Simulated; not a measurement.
This concerns the formation energy of B6Se (R-3m) from the elements. Reaction: Se (P3₁21) + 6 B (R-3m) → B6Se (R-3m). The sign is products less reactants. The value is per atom of the solid.

B6Se (R-3m), 14 atoms in the cell; this is a structure built by hand that this text hasn't matched to a measured one, k-point mesh 8×8×8 on the run's own vectors.
```yaml
crystal:
  lattice:
    - [3.03987, 1.75507, 4.08973]
    - [-3.03987, 1.75507, 4.08973]
    - [0.00000, -3.51014, 4.08973]
  atoms:
    - { symbol: B, position: [0.82380, 0.27294, 0.82380] }
    - { symbol: B, position: [0.17620, 0.72706, 0.17620] }
    - { symbol: B, position: [0.82380, 0.82380, 0.27294] }
    - { symbol: B, position: [0.17620, 0.17620, 0.72706] }
    - { symbol: B, position: [0.27294, 0.82380, 0.82380] }
    - { symbol: B, position: [0.72706, 0.17620, 0.17620] }
    - { symbol: B, position: [0.98252, 0.67685, 0.98252] }
    - { symbol: B, position: [0.01748, 0.32315, 0.01748] }
    - { symbol: B, position: [0.98252, 0.98252, 0.67685] }
    - { symbol: B, position: [0.01748, 0.01748, 0.32315] }
    - { symbol: B, position: [0.67685, 0.98252, 0.98252] }
    - { symbol: B, position: [0.32315, 0.01748, 0.01748] }
    - { symbol: Se, position: [0.38104, 0.38104, 0.38104] }
    - { symbol: Se, position: [0.61896, 0.61896, 0.61896] }
```

Se (P3₁21), 3 atoms in the cell, k-point mesh 12×12×8 on the run's own vectors. Conventional cell: a = 4.066 Å, b = 4.066 Å, c = 5.131 Å, α = 90.00°, β = 90.00°, γ = 120.00°.

B (R-3m), 12 atoms in the cell, k-point mesh 8×8×8 on the run's own vectors. Conventional cell: a = b = 4.861 Å, c = 12.462 Å, α = β = 90.00°, γ = 120.00°.

Computed with an electronic-structure code (plane waves, PAW), the program's default PAW set, cutoff 420 eV, 500 eV for r2SCAN. The structures are at rest with PBE+D3(BJ); other levels are single points on them. HSE06 runs on coarser k-point meshes, mended by the PBE difference between the two meshes. Neutral cells; Fermi-Dirac smearing of at most 0.05 eV in the solids, energies taken to zero width. The lattices are those relaxed with PBE+D3(BJ), so at other levels the solids can be strained, which adds to the spread. A dispersion term (D3(BJ), or D4 for r2SCAN) was computed beside these levels and is taken off wherever the name lacks it. The PAW files were made for PBE and serve at the other functionals too. Space groups of crystals are read within 0.01 Å. Nuclei at rest; no vibrational terms. Cells are local rest points, mostly with their start's symmetry.

Predict the value from PBE+D3(BJ).

-0.07 eV/atom, for Se (P3₁21) + 6 B (R-3m) → B6Se (R-3m).

How does the value move with the functional?


```json
[
 {"Method": "PBE", "value (eV/atom)": "-0.07", "less PBE+D3(BJ)": "0.00"},
 {"Method": "r2SCAN", "value (eV/atom)": "-0.11", "less PBE+D3(BJ)": "-0.04"},
 {"Method": "HSE06", "value (eV/atom)": "-0.11", "less PBE+D3(BJ)": "-0.04"}
]
```

The levels shown span 0.04 eV/atom, from r2SCAN (-0.11) to PBE (-0.07).

The program is an electronic-structure code.
